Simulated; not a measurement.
# CaSe, response to strain

Start from CaSe in the rock salt structure (space group Fm-3m, No. 225).

```
CaSe
1.0
    0.00000     2.97897     2.97897
    2.97897     0.00000     2.97897
    2.97897     2.97897     0.00000
Ca Se
1 1
Direct
  0.00000   0.00000   0.00000
  0.50000   0.50000   0.50000
```

Cartesian axes are those of the cell as printed.

Strains are applied to the cell and any free atomic positions relax; under biaxial strain the out-of-plane vector relaxes too.

All numbers come from plane-wave PAW DFT at the PBE level (unnamed code 420 eV), scalar-relativistic without spin-orbit coupling.

Candidates:
(a) biaxial strain −2.08 %, plane normal [111], relaxed out of plane
(b) biaxial strain +1.67 %, plane normal [111], relaxed out of plane
(c) biaxial strain +0.42 %, plane normal [111], relaxed out of plane
(d) biaxial strain +0.83 %, plane normal [111], relaxed out of plane
(e) biaxial strain +1.25 %, plane normal [111], relaxed out of plane

Notes on the quantities. in-plane stress: mean in-plane stress (compression positive).

Q: Order them by in-plane stress, lowest first.

A: (b) biaxial strain +1.67 %, plane normal [111], relaxed out of plane (-1.5 GPa), (e) biaxial strain +1.25 %, plane normal [111], relaxed out of plane (-1.1 GPa), (d) biaxial strain +0.83 %, plane normal [111], relaxed out of plane (-0.7 GPa), (c) biaxial strain +0.42 %, plane normal [111], relaxed out of plane (-0.4 GPa), (a) biaxial strain −2.08 %, plane normal [111], relaxed out of plane (+2.1 GPa)

Whether these cells are dynamically stable was not tested.
